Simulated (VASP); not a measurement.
MgSe: stress against strain

MgSe (rock salt, Fm-3m, 20.838 Å³/atom and stress up to 0.03 GPa in the relaxed cell, cube axes along x, y and z) under a strain ε along a cube axis (axis z), the other axes held. PBE in VASP (plane waves, PAW), 480 eV, 10×10×10 Γ-centred mesh, Gaussian smearing 0.05 eV; ions are relaxed, or left where forces stay under 0.02 eV/Å, within the symmetry of each cell. Stress is positive for a compressed cell.

Here s stands for strain and y for stress zz.

```
strain (%)  stress zz (GPa)
----------  ---------------
-1.50                  1.92
-1.00                  1.25
-0.50                  0.62
0.00                   0.03
0.50                  -0.53
1.00                  -1.06
1.50                  -1.56
3.00                      ?
```

Fit y of the 7 rows that show it with a straight line. Means: s 0, y 0.096. About the means, the sum of products is -8.1050 and the sum of squares of s is 7.0000; the slope is their ratio. Least squares gives y = 0.096 - 1.1579·s. Residuals (row less fit): 0.087, -0.004, -0.055, -0.066, -0.047, 0.002, 0.081; standard error 0.069 (degrees of freedom: 5). The slope gives the elastic constant C11 = 116 ± 3 GPa (± standard error of the fit, which holds the terms cut off).

Question: Estimate the missing y (s = 3.00); what did the run itself give?

Answer: y = 0.096 - 1.1579 × 3.0 = -3.378 GPa. The calculation gives -2.87 GPa, 0.508 GPa above the prediction (10.6 % of the range of y in the table once this row is filled in). The row lies outside the fitted rows, so this is an extrapolation. From the scatter of the fitted rows alone, a prediction at this place has a standard error of 0.107 GPa, so the miss is 4.7 times that.

A polynomial of degree 2 through the 12 other runs of the series gives -2.83 there, so most of the miss is curvature that the fit leaves out. Rows are the converged runs of the series near zero and its far end, less any whose ions stayed unrelaxed beside relaxed ones; series whose fitted rows scatter by over a few per cent of the range, as at a crossing or softening among them, aren't shown in this form. Most that stay on the fit to the last digits aren't either.
